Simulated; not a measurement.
Re, response to strain

Consider Re in the hcp (Mg type) structure (space group P6_3/mmc, No. 194; a = 2.7764 Å, c = 4.4809 Å; relaxed with 0.1 eV smearing). Axes: x lies along a and z along c of the hexagonal cell.

Strains are applied to the cell and any free atomic positions relax; under biaxial strain the out-of-plane vector relaxes too.

Level of theory: PBE/PAW, no SOC.

Candidates:
(a) biaxial strain −0.50 %, plane normal [001], relaxed out of plane
(b) biaxial strain +0.50 %, plane normal [001], relaxed out of plane
(c) biaxial strain −1.00 %, plane normal [001], relaxed out of plane
(d) biaxial strain −1.50 %, plane normal [001], relaxed out of plane
(e) biaxial strain +1.00 %, plane normal [001], relaxed out of plane

Notes on the quantities. in-plane stress: mean in-plane stress (compression positive).

Question: Order them by in-plane stress, highest first.

Answer: (d) biaxial strain −1.50 %, plane normal [001], relaxed out of plane (+11.9 GPa), (c) biaxial strain −1.00 %, plane normal [001], relaxed out of plane (+7.7 GPa), (a) biaxial strain −0.50 %, plane normal [001], relaxed out of plane (+3.7 GPa), (b) biaxial strain +0.50 %, plane normal [001], relaxed out of plane (-3.5 GPa), (e) biaxial strain +1.00 %, plane normal [001], relaxed out of plane (-6.7 GPa)

Stability against distortions was not tested. The final runs are not spin-polarised.
